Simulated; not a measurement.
Data:

End structure of the (100) surface of cubic CsSnI3 (a phase of room or higher temperature, not the 0 K ground state) in its 1x1 cell (cut with top plane Cs + I, bottom plane Cs + I), relaxed from an ideal cut (the real face may reconstruct), outermost plane spacing 3.14 Å in the ideal cut (one of several cuts of this face), with 1 Cs, 1 I a cell over the bulk's ratio, from a spin-polarised start:

```xyz
12
Lattice="6.2765 0.0000 0.0000 0.0000 6.2765 0.0000 0.0000 0.0000 29.0000" Properties=species:S:1:pos:R:3 pbc="T T T"
Cs     0.0000     0.0000     8.8903
I      3.1382     3.1382     8.1527
I      0.0000     3.1382    11.4088
I      3.1382     0.0000    11.4088
Sn     3.1382     3.1382    11.2332
Cs     0.0000     0.0000    14.5000
I      3.1382     3.1382    14.5000
I      0.0000     3.1382    17.5912
I      3.1382     0.0000    17.5912
Sn     3.1382     3.1382    17.7668
Cs     0.0000     0.0000    20.1097
I      3.1382     3.1382    20.8473
```

Model: 12-atom slab, Cs3I7Sn2, 12.6 Å thick at the start, 4x4x1 mesh, Fermi-Dirac 0.025 eV, dipole correction, all atoms relaxed; start symmetry kept, larger cells not searched; spin-polarised from one start with parallel moments (other orders not tried), no spin-orbit, no U. The starting moment vanished.

**Question.** Give the highest filled level below the top vacuum level at the level the program with PBE.

**Answer.** 4.20 eV

**Question.** Give the ionisation potential (bulk valence edge below the top vacuum level) at the level PBE.

**Answer.** 3.85 eV

**Question.** Give the gap of the slab on its k-mesh at the level PBE.

**Answer.** 0.89 eV
